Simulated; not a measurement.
# Variants of one calculation on a (100) slab of Cd (cut from a parent of space group no. 194; 8 atoms in the cell)

```xyz
8
Lattice="3.1601 0.0000 0.0000 0.0000 10.1677 0.0000 0.0000 0.0000 14.5354" Properties=species:S:1:pos:R:3 pbc="T T T"
Cd     2.3701     0.0000     5.9071
Cd     2.3701     5.0838     5.9071
Cd     0.7900     2.5419     6.8142
Cd     0.7900     7.6258     5.0000
Cd     0.7900     0.0000     8.6283
Cd     0.7900     5.0838     8.6283
Cd     2.3701     2.5419     9.5354
Cd     2.3701     7.6258     7.7212
```

Base run A: PBE, PAW files, self-consistent single point.

Its settings: basis.ecutwfc = 420 eV; kpoints.mp_grid.grid = 5 2 1; hamiltonian.xc = pbe; hamiltonian.pseudopotentials = {kind: paw} (an earlier, softer set of the program's PAW files); scf.occupations.method = fermi_dirac; scf.occupations.width = 0.136 eV.

The starting cell was generated: these elements placed on a structure prototype, without a prior relaxation; it has double-hcp stacking, not the simple hcp stacking of real cadmium. The slab is cut from that crystal, and its faces are unrelaxed. Its lattice was rescaled in the plane by a random factor within 2.5 % of one. Without a gap this mesh is coarse (it stands for a supercell whose shortest in-plane vector is 16 Å).

ΔF is the free energy per atom less that of run A. A dash stands where there is no value to compare (another energy zero or no entropy term, no result, no spin, no clean gap, or a mesh too coarse for one). Total energies depend on the potentials, the functional and any Hubbard or dispersion term, so they are compared only between runs that share all of them.

The two k-points of run E are what symmetry leaves of its shifted 4 × 2 × 1 mesh, which is about as coarse as that of run A.

Run A gave: largest force (eV/Å) 0.428; k-points 6; valence electrons 160.

Runs:
- B: hamiltonian.pseudopotentials: {kind: paw} (an earlier, softer set of the program's PAW files) → {kind: paw_fr}; magnetization.noncollinear: default → true; magnetization.spin_orbit: default → true [PBE with spin-orbit coupling]
- C: scf.occupations.width: 0.136 eV → 0.1 eV
- D: scf.occupations.width: 0.136 eV → 0.15 eV
- E: kpoints.mp_grid.grid: 5 2 1 → 4 2 1; kpoints.mp_grid.shift: default → 0.5 0.5 0
- F: 2 x 1 x 1 supercell, mesh divided and rounded up; kpoints.mp_grid.grid: 5 2 1 → 3 2 1
- G: crystal.symmetry.detect: default → false
- H: scf.mixing.algorithm: default (the program chose MSR1) → broyden; scf.mixing.beta: default → 0.3

Task: What does run C change against A?

Result: The free energy rises by 6.2 meV/atom and the largest force moves little (0.428 to 0.424 eV/Å).

Task: What does run D change against A?

Result: The free energy goes down by 2.9 meV/atom and the largest force hardly changes (0.428 to 0.429 eV/Å).

```json
[
 {"run": "A", "ΔF (meV/atom)": "0.00", "largest force (eV/Å)": "0.428", "k-points": "6", "valence electrons": "160"},
 {"run": "B", "ΔF (meV/atom)": "–", "largest force (eV/Å)": "0.427", "k-points": "6", "valence electrons": "160"},
 {"run": "C", "ΔF (meV/atom)": "6.2", "largest force (eV/Å)": "0.424", "k-points": "6", "valence electrons": "160"},
 {"run": "D", "ΔF (meV/atom)": "-2.9", "largest force (eV/Å)": "0.429", "k-points": "6", "valence electrons": "160"},
 {"run": "E", "ΔF (meV/atom)": "8.8", "largest force (eV/Å)": "0.642", "k-points": "2", "valence electrons": "160"},
 {"run": "F", "ΔF (meV/atom)": "19.5", "largest force (eV/Å)": "0.582", "k-points": "4", "valence electrons": "320"},
 {"run": "G", "ΔF (meV/atom)": "0.00", "largest force (eV/Å)": "0.428", "k-points": "6", "valence electrons": "160"},
 {"run": "H", "ΔF (meV/atom)": "0.00", "largest force (eV/Å)": "0.428", "k-points": "6", "valence electrons": "160"}
]
```

Keys are those of the program.
